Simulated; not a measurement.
Start of a relaxation of zinc blende InP, (110) cell, strained to CdSe (held in plane at the lattice of CdSe):

```
CELL_PARAMETERS angstrom
      4.38166     0.00000     0.00000
      0.00000     6.19481     0.00000
      0.00000     0.00000     4.08179
ATOMIC_POSITIONS crystal
  In 0.00000 0.00000 0.00000
  P  0.50000 0.25000 0.00000
  In 0.50000 0.50000 0.50000
  P  0.00000 0.75000 0.50000
```

Calculation: PBE (plane waves to 420 eV, PAW). Spin–orbit coupling is left out. Its k-point mesh 7×5×8, Fermi–Dirac width 0.01 eV.

Held fixed: cell quantities a, b, angles; free forces relaxed under 0.01 eV/Å.

Question: What does it relax into, and how much energy is released?

Answer: The energy falls by 0.026 eV, and the end has space group Imm2, which the start had and the run cannot lower.

```
CELL_PARAMETERS angstrom
      4.38166     0.00000     0.00000
      0.00000     6.19481     0.00000
      0.00000     0.00000     4.12184
ATOMIC_POSITIONS crystal
  In 0.00000 0.00397 0.00000
  P  0.50000 0.24603 0.00000
  In 0.50000 0.50397 0.50000
  P  0.00000 0.74603 0.50000
```
